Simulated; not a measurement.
# By hand: formation energy of AlBi2Se3 (Cm) from the elements

This concerns the formation energy of AlBi2Se3 (Cm) from the elements. Reaction: 3 Se (P3₁21) + 2 Bi (R-3m) + Al (fcc) → AlBi2Se3 (Cm). Negative: the products are lower in energy. The value is per atom of the solid.

AlBi2Se3 (Cm), 6 atoms in the cell; this is a structure built by hand that this text hasn't matched to a measured one; metallic (partly filled levels) with PBE. Conventional cell: a = 6.425 Å, b = 3.669 Å, c = 12.672 Å, α = γ = 90.00°, β = 99.58°.

Method: PAW, neutral cells at 0 K with nuclei at rest, on structures from PBE+D3(BJ). The program runs with its default PAW set. Other levels take these structures. The lattices are those relaxed with PBE+D3(BJ), so at other levels the solids can be strained, which adds to the spread. The r2SCAN runs included a D4 dispersion term, which is taken off here; the RPBE runs had none. The runs are scalar-relativistic, without spin-orbit coupling.

Total energies of the cells in eV, at zero smearing width. They compare only within one column; the weights balance every element.

```csv
cell,atoms,weight,r2SCAN,RPBE
AlBi2Se3 (Cm),6,+1,-41799.41997,-41792.01301
Se (P3₁21),3,−1,-16434.25153,-16425.12624
Bi (R-3m),2,−1,-24822.07795,-24824.16668
Al (fcc),1,−1,-540.41139,-540.42815
```

r2SCAN: (-41799.41997) − (-16434.25153) − (-24822.07795) − (-540.41139) = -2.679 eV; dividing by 6 atoms gives -0.45 eV/atom.

RPBE: (-41792.01301) − (-16425.12624) − (-24824.16668) − (-540.42815) = -2.292 eV; dividing by 6 atoms gives -0.38 eV/atom.

What follows from the r2SCAN value: A formula unit of AlBi2Se3 has 6 atoms, so it forms with -0.4465 × 6 = -2.679 eV, or -258.5 kJ/mol at 96.485 kJ/mol per eV.
